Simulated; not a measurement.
Base system: TlBiS$_{2}$ (space group R-3m, No. 166; a = 4.0853 Å, c = 21.6959 Å (hexagonal axes)). Axes: x lies along a and z along c of the hexagonal cell.

All numbers come from an electronic-structure code, PBEsol, PAW, cutoff 420 eV, spin-orbit coupling left out.

Now apply this change: the cell is scaled by 1.0240 in all directions; the atoms relax in the strained cell.

Problem. Predict the stress tensor and what it implies for the stiffness.

Solution. Stress of the strained cell less that of the base (GPa, compression positive):
```
  -3.01    0.00    0.00
   0.00   -3.01    0.00
   0.00    0.00   -2.61
```

Then B = −ΔP/(ΔV/V₀) with ΔV/V₀ = 0.0737 gives secant stiffness values (nonlinear terms included at this strain): B (at held cell shape, above the free-shape value) ≈ 39 GPa.

As a check, the harmonic strain energy −½ V₀ Δσ:ε is 17 meV/atom; the computed energy rise is 18 meV/atom.

Stability against distortions was not tested.
